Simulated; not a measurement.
```yaml
crystal:
  lattice:
    - [3.15936, 0.00000, 0.00000]
    - [-1.57968, 2.73608, 0.00000]
    - [0.00000, 0.00000, 31.54000]
  atoms:
    - { symbol: S, position: [0.66667, 0.33333, 0.29621] }
    - { symbol: W, position: [0.33333, 0.66667, 0.34569] }
    - { symbol: S, position: [0.66667, 0.33333, 0.40032] }
    - { symbol: Hf, position: [0.00000, 0.00000, 0.46887] }
    - { symbol: Hf, position: [0.66667, 0.33333, 0.54530] }
    - { symbol: Hf, position: [0.00000, 0.00000, 0.62836] }
    - { symbol: Hf, position: [0.66667, 0.33333, 0.70364] }
```

Methods: PBE+D3(BJ) (plane waves to 420 eV, PAW); PBE (plane waves to 420 eV, PAW); r2SCAN (plane waves to 500 eV, PAW). Geometries and values that name no level are of the first. No spin–orbit coupling; with elements this heavy it can move edges by tenths of an eV. Its k-point mesh 15×15×1, Fermi–Dirac width 0.05 eV. A dipole correction is on.

Name the layers and their stacking, and give its binding and band alignment.

Hf-slab (1×1) on WS2 (1×1), started at antiparallel, shifted by (1/3,2/3) (WS2 trigonal-prismatic (1H); facing atoms over hollows or bridges; layers strained to one cell); the local minimum reached from a spacing of 2.9 Å, and another start can end elsewhere.
The step of the vacuum level across the stack (top less bottom) is -0.21 eV and the in-plane strain of Hf-slab against the same thin slab relaxed alone comes out as +0.3 %. The interaction energy of the frozen layers comes out as -114.3 meV/Å² and the interaction energy without the D3 term at this geometry is -49.8 meV/Å². The interaction energy at r2SCAN, without a dispersion term, at this geometry is -68.8 meV/Å², the spacing and interaction energy when relaxed at plain PBE (a flat surface, so the spacing is loose) comes out as 2.3 Å and -49.7 meV/Å² and the work functions of the lower and upper faces is 4.58 and 4.37 eV. The estimate of the barrier from a rigid shift of the sheet's edges is withheld, since binding this strong or this close can mix the sheet's bands with the metal's, the work function of the free Hf-slab face is 4.41 eV and the electron barrier by the Schottky–Mott rule, from the layers frozen as in the stack is 0.50 eV.
